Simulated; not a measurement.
## Worked example: self-consistent single point of ScV2Ga4 (I4/mmm, 7 atoms in the cell) in the unnamed code

Computed with LDA (PW92), PAW files made with PBE (plane waves; the unnamed code).

This input was run:

Unnamed-code input:
```yaml
# Sc(VGa2)2
crystal:
  lattice:
    - [-3.227165, 3.227165, 2.574415]
    - [3.227165, -3.227165, 2.574415]
    - [3.227165, 3.227165, -2.574415]
  atoms:
    - { symbol: Sc, position: [0.000000, 0.000000, 0.000000] }
    - { symbol: V, position: [0.750000, 0.250000, 0.500000] }
    - { symbol: V, position: [0.250000, 0.750000, 0.500000] }
    - { symbol: Ga, position: [0.300870, 0.300870, 0.601740] }
    - { symbol: Ga, position: [0.699130, 0.699130, 0.398260] }
    - { symbol: Ga, position: [0.300870, 0.699130, 0.000000] }
    - { symbol: Ga, position: [0.699130, 0.300870, 0.000000] }
kpoints:
  mp_grid:
    grid: [5, 5, 5]
hamiltonian:
  xc: lda
  pseudopotentials:
    paw: { folder: ./paw }
    kind: paw
scf:
  occupations:
    method: gaussian
    width: 0.05
output:
  forces: true
  eigenvalues: true
  stress: true
```

Output (repeated stretches shortened):

```
WARN basis.ecutwfc = 420 eV, the default
WARN dft: RAYON_NUM_THREADS=1 ignored (pool sized by the plan → 1); use --threads N
Pseudopotentials: kind: paw
Pseudopotential: Sc, paw, valence charge 11
Pseudopotential: V, paw, valence charge 13
Pseudopotential: Ga, paw, valence charge 13
Crystal: 7 atoms, lattice volume = 107.246 Å³
Basis set: ecut = 420 eV, 2113 PW (Γ)
Bands: 54, of which v1, the nominal top of the filled ones, is band 45 counted from 1 (44 counted from 0)
Symmetry: 16 space group operations
Space group: I4/mmm (ITA 139), of the structure as read, at distance tolerance 4.8e-5 Å
k-points: 18 of 125
PAW frozen core: Sc, regenerated for the run's functional, and the local potential with it
PAW frozen core: V, regenerated for the run's functional, and the local potential with it
PAW frozen core: Ga, regenerated for the run's functional, and the local potential with it
Initial density: superposition of atomic densities (chi_scale 0.1, normalization cell, long waves kept (reshape's long-wave potential 0.00 eV rms))
Initial wavefunctions: pseudopotential atomic-orbital guess
Eigensolver: davidson
Functional: x = slater, c = lda
SCF iter   1: F=—  HF=-22643.050244 eV  |F-HF|=—  |Δ(HF+E_count)|=         —  Δρ=6.32e-2  dr2=1.09e1  ethr=3.10e-3  ⟨swp⟩=5.6  Hψ=3098  notcnv=0
all-band conjugate gradients solve this SCF's bands
preconditioner: auto → Kerker (q_TF=auto, 2.645 Å⁻¹)
SCF iter   2: F=—  HF=-22641.770352 eV  |F-HF|=—  |Δ(HF+E_count)|=    1.28e0  Δρ=3.67e-2  dr2=3.61e0  ethr=3.10e-3  ⟨swp⟩=2.0  Hψ=1825  notcnv=0  defer=65
SCF iter   3: F=—  HF=-22641.331033 eV  |F-HF|=—  |Δ(HF+E_count)|=   4.39e-1  Δρ=1.68e-2  dr2=8.39e-1  ethr=3.10e-3  ⟨swp⟩=2.0  Hψ=1598  notcnv=0  defer=65
SCF iter   4: F=—  HF=-22641.119457 eV  |F-HF|=—  |Δ(HF+E_count)|=   2.12e-1  Δρ=4.47e-3  dr2=2.01e-2  ethr=9.42e-4  ⟨swp⟩=2.4  Hψ=1851  notcnv=0  defer=45
SCF iter   5: F=—  HF=-22641.117211 eV  |F-HF|=—  |Δ(HF+E_count)|=   2.25e-3  Δρ=1.26e-3  dr2=2.05e-3  ethr=2.26e-5  ⟨swp⟩=2.1  Hψ=1282  notcnv=0  defer=42
SCF iter   6: F=—  HF=-22641.116543 eV  |F-HF|=—  |Δ(HF+E_count)|=   6.67e-4  Δρ=4.03e-4  dr2=2.44e-4  ethr=2.30e-6  ⟨swp⟩=2.8  Hψ=1642  notcnv=0  defer=42
SCF iter   7: F=—  HF=-22641.116500 eV  |F-HF|=—  |Δ(HF+E_count)|=   4.29e-5  Δρ=1.72e-4  dr2=2.81e-5  ethr=2.75e-7  ⟨swp⟩=2.0  Hψ=1513  notcnv=0  defer=42
SCF iter   8: F=—  HF=-22641.116510 eV  |F-HF|=—  |Δ(HF+E_count)|=   9.54e-6  Δρ=4.11e-5  dr2=1.97e-6  ethr=3.16e-8  ⟨swp⟩=2.9  Hψ=1549  notcnv=0  defer=42
SCF iter   9: F=—  HF=-22641.116510 eV  |F-HF|=—  |Δ(HF+E_count)|=   3.89e-7  Δρ=1.87e-5  dr2=5.06e-7  ethr=2.21e-9  ⟨swp⟩=2.1  Hψ=1720  notcnv=0  defer=42
SCF iter  10: F=-22641.116509 eV  HF=-22641.116509 eV  |F-HF|=1.24e-8  |Δ(HF+E_count)|=   4.35e-8  Δρ=4.57e-6  dr2=2.03e-8  ethr=1.12e-10  ⟨swp⟩=8.6  Hψ=4026  notcnv=0
SCF 1 converged in 10 iterations: F = -22641.116509 eV  dr2 = 2.03e-8
SCF converged after 10 iterations
Free energy (F): -22641.116509 eV
Harris-Foulkes:  -22641.116509 eV  (|F-HF|=1.24e-8)
Internal energy: -22641.108555 eV  (E = F + TS)
E sigma→0 (E₀):  -22641.112532 eV
Entropy (-TS):   -0.007954 eV (-1.136 meV/atom)
Fermi energy:    13.083483 eV
--- Per-component energies (eV) ---
  E_band       = -468.832145
  E_kinetic    = 1255.266127
  E_local      = -7547.024641  (includes V_loc(G=0)·N_el)
  E_nonlocal   = -49.885549
  E_hartree    = 4366.862527
  E_xc         = -571.935487
  E_vxc        = -629.226994  (∫ρ·V_xc dr)
  E_paw        = -10750.168163  (= ΣΔE_a)
  E_vpaw       = -2231.677821  (= ΣTr[D̂ρ^β])
  E_aug_tail   = 0.001151  (compensation charges beyond the density's cutoff)
  E_ewald      = -9352.135668
  E_core_change = 7.911149  (= ΣΔE_core)
  E_smearing   = -0.007954  (= −TS)
  E_closure    = 0.000000  (closes the sum)
  Σ components = -22641.116509   (vs F -22641.116509, Δ=0.00e0)
--- Forces (eV/Å), atoms counted from 1 ---
  atom   1  Sc     0.00000000    -0.00000000     0.00000000
  atom   2  V      0.00000000    -0.00000000     0.00000000
  atom   3  V     -0.00000000    -0.00000000    -0.00000000
  atom   4  Ga    -0.06217842    -0.06217842    -0.00000000
  atom   5  Ga     0.06217842     0.06217842     0.00000000
  atom   6  Ga     0.06217842    -0.06217842    -0.00000000
  atom   7  Ga    -0.06217842     0.06217842     0.00000000
  max |Σ_I F_I| component: 3.47e-17 eV/Å
--- Stress (GPa, compression-positive) ---
       -6.849068      -0.000000       0.000000
       -0.000000      -6.849068      -0.000000
        0.000000       0.000000      -5.962635
  P = ⅓ Tr σ = -6.5536 GPa (-65.536 kbar)
  The stress holds the Pulay correction. Without it, at fixed plane waves, as pw.x and ABINIT print it: P = -6.6016 GPa
--- Band table (eV; the first three rows and the last of 18) ---
  k-point 0: bands = ["-50.2095", "-50.1143", "-35.7429", "-24.6108", "-24.4400", "-24.4400", "-24.3588", "-24.3588", "-23.9434", "-14.7184", "-14.6568", "-14.6568", "-1.7673", "-1.7306", "-1.7033", "-1.6985", "-1.6285", "-1.6285", "-1.6248", [...]
  k-point 1: bands = ["-50.2095", "-50.1143", "-35.7429", "-24.6111", "-24.4411", "-24.4399", "-24.3588", "-24.3587", "-23.9435", "-14.7184", "-14.6581", "-14.6569", "-1.7545", "-1.7230", "-1.6961", "-1.6811", "-1.6458", "-1.6238", "-1.6203", [...]
  k-point 2: bands = ["-50.2094", "-50.1143", "-35.7428", "-24.6117", "-24.4429", "-24.4397", "-24.3589", "-24.3585", "-23.9436", "-14.7183", "-14.6601", "-14.6569", "-1.7324", "-1.7078", "-1.6958", "-1.6639", "-1.6430", "-1.6155", "-1.6109", [...]
  k-point 17: bands = ["-50.2093", "-50.1143", "-35.7428", "-24.6124", "-24.4429", "-24.4428", "-24.3586", "-24.3586", "-23.9437", "-14.7186", "-14.6596", "-14.6594", "-1.7408", "-1.7114", "-1.7012", "-1.6980", "-1.6319", "-1.6206", "-1.6069", [...]
```

The run converged in 10 iterations.

The starting cell comes from a database of computed structures (which also holds hypothetical and non-ambient phases and stackings), without a prior relaxation at this level. Spin polarisation is off. With a pressure of about -7 GPa the cell is away from its equilibrium volume at this level. The unnamed code's pressure includes its estimate of the finite-basis (Pulay) stress.
